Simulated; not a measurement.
Start from CsSnI3 in the cubic perovskite structure (space group Pm-3m, No. 221; a = 6.225 Å). Axes: x, y, z lie along the cube axes.

Method: DFT with r2SCAN, PAW potentials and a 500 eV plane-wave cutoff, spin-orbit coupling left out, earlier PAW set.

For the base:

The volume per atom is 48.25 Å³ and the hole mass is 0.042 mₑ (at R). The band gap is 0.46 eV.

The change: compressive biaxial strain of 0.67 % in the plane normal to [001], as in epitaxy on a mismatched substrate; the out-of-plane cell vector and the atoms relax.

Q: Estimate the effect on the volume per atom, hole mass, in-plane stress and band gap.

A: The volume per atom shrinks by 0.56 Å³ (48.25 Å³ → 47.69 Å³); the hole mass (principal values) changes from 0.042 mₑ (at R) to 0.036, 0.037, 0.038 mₑ (at A, the tetragonal cell's name for the cube's R); the mean in-plane stress (compression positive) comes out as +0.3 GPa; the band gap drops by 0.097 eV, from 0.46 eV to 0.37 eV.

Spin-orbit coupling, missing from these runs, would split the mainly Sn 5p conduction-band edge and lower both gaps markedly, so the gap's response to strain may differ too. Effective masses come from finite differences of ±0.01 Å⁻¹. One number stands for values within 4 % of each other. No phonon test of stability was made. Many cubic perovskites are stable only at high temperature; tilts and polar distortions were not tested.
